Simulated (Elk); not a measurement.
## Converging the basis cutoff: Cd (P-3m1, 2 atoms in the cell)

```
CELL_PARAMETERS angstrom
      1.48553    -2.57301     0.00000
      1.48553     2.57301     0.00000
      0.00000     0.00000     5.60314
ATOMIC_POSITIONS crystal
  Cd 0.33333 0.66667 0.25892
  Cd 0.66667 0.33333 0.75000
```

Method: PBE, all-electron FP-LAPW, Elk's shipped species files, APW+lo basis with extra local orbitals (Elk).

Base settings: xctype = 20; rgkmax = 7.5; swidth = 0.00367493 Ha; ngridk = 5 5 2; gmaxvr = 16 1/bohr; nxlo = 2; lorbcnd = true; lmaxi = 2; maxscl = 100.

The second cell is the first with its lattice scaled by 0.98.

The mesh stays at the base's, so the ladder's end is converged at best in this setting alone.

Only quantities that move along the ladder and can be compared are tabulated.

The starting cell has typed, rounded lattice constants, without a prior relaxation at this level. Its lattice was rescaled by up to half a per cent. One atom was moved a little off its site on purpose. Values depend on the basis (sphere radii, cutoffs, local orbitals), which need not be converged. Without a gap this mesh is coarse (it stands for a supercell whose shortest vector is 11 Å).

```tsv
rgkmax	free energy less the last step's (meV/atom)	energy of the compressed cell less the first (meV/atom)
4.44	6160.32	175.15
4.74	4701.02	302.87
5.03	3474.63	17.03
5.3	2659.02	62.09
5.56	1969.33	-21.29
5.81	1476.07	20.79
6.27	819.32	65.92
6.71	472.00	58.89
7.12	270.71	53.78
7.5	154.12	54.44
7.87	93.33	49.01
8.22	53.93	52.92
8.71	25.56	51.40
9.19	11.81	53.43
9.92	3.62	54.15
10.61	1.07	54.47
11.62	0.00	54.60
```

Coarsest rgkmax that holds the energy of the compressed cell less the first within 2 meV/atom of the last step, with all finer ones: 9.19; the step before is off by 3.2 meV/atom.

Coarsest rgkmax that holds the free energy within 5 meV/atom of the last step, with all finer ones: 9.92; the step before is off by 12 meV/atom.
